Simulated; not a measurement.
**(Al,Ga)2O3: AlGaO3**

A 60-atom cell of (Al,Ga)2O3 started in the corundum structure, site fractions Al 0.500, Ga 0.500, short-range order 0.00 in the first shell of the mixed sites (0 is random, a negative value favours unlike neighbours), space group P1 at the end.

The mixing enthalpy is taken against the end members in the corundum type (which need not be the stable form of Ga2O3), relaxed in the same cell and mesh.

These are PBE (plane waves to 420 eV, PAW) values and carry that method's errors. Scalar-relativistic, without spin–orbit coupling; PBE gaps are too small against experiment. Its k-point mesh 3×4×2, Fermi–Dirac width 0.01 eV.

- volume per atom: 9.40 Å³
- Ga–O bonds: 2.016 Å on average, from 1.909 to 2.167 (72)
- Al–O bonds: 1.948 Å on average, from 1.868 to 2.070 (72)
- mixing enthalpy per site of the mixed sublattice: 30 meV
- departure of the mean lattice parameter from Vegard's line: under 0.15 %, inside the noise of the relaxations
- PBE gap over the mesh and listed points off it: 3.68 eV

```xyz
60
Lattice="7.4055 4.2727 0.0013 -2.4669 4.2699 -0.0029 0.0058 -0.0059 13.3836" Properties=species:S:1:pos:R:3 pbc="T T T"
Ga    -2.4745     4.2495    11.4603
Ga     2.4830     4.2741    11.4598
Al     0.0553     5.7100     2.4793
Al     0.0284     2.8533     6.9112
Al     4.8956     5.6813     2.5086
Ga     2.4399     7.1077     7.0118
Al     7.4008     4.2703     4.6916
Al     2.4810     4.2733     4.6821
Al     2.4604     1.4018     9.1393
Ga    -0.0007     2.8602     0.3318
Ga     4.9487     5.7092     9.1924
Al     4.9446     2.8369     0.2696
Ga     4.9041     8.5329     1.9379
Al     2.5085     4.2780     1.9930
Ga     0.0031     5.6906     6.3452
Al     0.0241     2.8457    10.8848
Ga     4.9392     5.7000     6.3397
Ga     2.4441     7.1084    10.8304
Ga     0.0391     0.0335     8.6070
Al     2.4270     4.2341     8.6827
Ga     2.4756     1.4346    13.0945
Ga     0.0101     2.8554     4.1235
Al     4.9401     5.6732    13.1586
Al     4.9388     2.8414     4.2177
O     -1.4933     2.9344     5.5795
O      3.4365     2.8816     5.5090
O      0.9232     4.2700    10.0185
O      1.0109     1.4285     1.1601
O      5.9199     4.2558    10.0345
O      3.4200     5.6980     1.1489
O      5.7191     4.1233     5.5161
O      0.8328     4.1094     5.5765
O      0.7927     1.3566    10.0321
O      5.6588     6.9294     1.1554
O      3.1954     5.5281    10.0193
O      3.2583     2.7606     1.1528
O      6.4693     5.7466     7.7617
O      1.5016     5.6498     7.8551
O      1.4717     2.8401    12.2426
O     -0.9590     4.3531     3.3627
O      3.9852     7.0622    12.3529
O      3.9873     4.2673     3.3439
O      4.1889     7.0036     7.7986
O      1.6956     2.7239     7.8120
O     -0.7160     4.1245    12.2708
O     -0.8229     1.2710     3.3546
O      4.2208     4.1545    12.3206
O      1.7304     5.5713     3.3526
O     -0.6804     4.3640     7.8015
O      4.1095     4.3909     7.8133
O      1.7481     5.8483    12.3184
O      1.7902     2.9707     3.3235
O     -0.7949     1.5536    12.2795
O      4.1853     7.1965     3.3853
O      0.6916     1.5172     5.5761
O      3.1794     5.7923     5.5165
O      3.1754     2.9357     9.9863
O      0.8048     4.4101     1.1959
O     -1.6525     2.9661    10.0664
O      5.6258     4.3856     1.1101
```
